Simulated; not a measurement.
Start from ZrO$_{2}$ (space group P4_2/nmc, No. 137; a = 3.621 Å, c = 5.283 Å).

The values are results of PBE, PAW, 420 eV (without spin-orbit coupling), not measurements.

Base values:

- Band gap: 4.04 eV
- Electron mass: 2.3 mₑ along c, 0.61 mₑ across (at Γ)
- Gap character: indirect, k = (0.222, 0.222, 0) in the run's primitive reciprocal basis → Γ

The change: the cell is scaled by 0.9943 in all directions, atoms relaxed at fixed cell.

Task: Predict the new band gap, energy relative to the base, electron mass and gap character.

Result: The band gap increases by 0.05 eV, from 4.04 eV to 4.09 eV; the energy goes up by 1.9 meV/atom; the electron mass is still 2.3 mₑ along c, 0.61 mₑ across (at Γ); the gap character goes from indirect, k = (0.222, 0.222, 0) in the run's primitive reciprocal basis → Γ to indirect, Z → Γ.

The base cell is relaxed; only the changed cell carries an imposed strain. The point (0.222, 0.222, 0) belongs to the 9×9×6 k-mesh, so the true valence band maximum may lie slightly off it. Valence band maxima at different k-points compete closely here, and which of them is highest can depend on the mesh. Effective masses come from finite differences of ±0.01 Å⁻¹. Stability against distortions was not tested. This is not the structure that ZrO2 has at room temperature and ambient pressure.
